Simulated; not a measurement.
The reference is K in the bcc (W type) structure (space group Im-3m, No. 229; a = 5.288 Å; relaxed with 0.1 eV smearing). Axes: x, y, z lie along the cube axes.

Computed with PBE (plane waves to 420 eV, PAW, no spin-orbit coupling).

Base values:

```
Quantity           Result
---------------  --------
Pressure          0.0 GPa
Volume per atom  73.94 Å³
```

Now apply this change: biaxial strain −0.76 %, plane normal [001], relaxed out of plane (Cartesian); in-plane vectors clamped, the third vector and the atoms free.

Task: How does this affect the pressure?

Result: The pressure (mean of the normal stresses, compression positive) remains 0.0 GPa.

Task: What happens to the volume per atom?

Result: The volume per atom falls by 0.17 Å³ to 73.77 Å³.

Stability against distortions was not tested.

The program is a first-principles code.
